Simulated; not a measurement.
## (CsSnBr3)n/(CsGeI3)m (001) superlattices, cubic perovskite type

Atoms and period relaxed at a fixed in-plane lattice; gaps on the mesh and listed points. Materials are held in the type named, stable or not. Perovskites are cubic and untilted by symmetry.

Calculation: PBE (plane waves to 420 eV, PAW). No spin–orbit coupling; with elements this heavy it can move edges by tenths of an eV.

```
n/m      in-plane lattice  period (Å)  PBE gap (eV)
-------  ----------------  ----------  ------------
(1) 4/4            CsGeI3       47.46          0.54
(2) 4/4           CsSnBr3       47.75          0.47
(3) 7/3           CsSnBr3       59.38          0.42
```
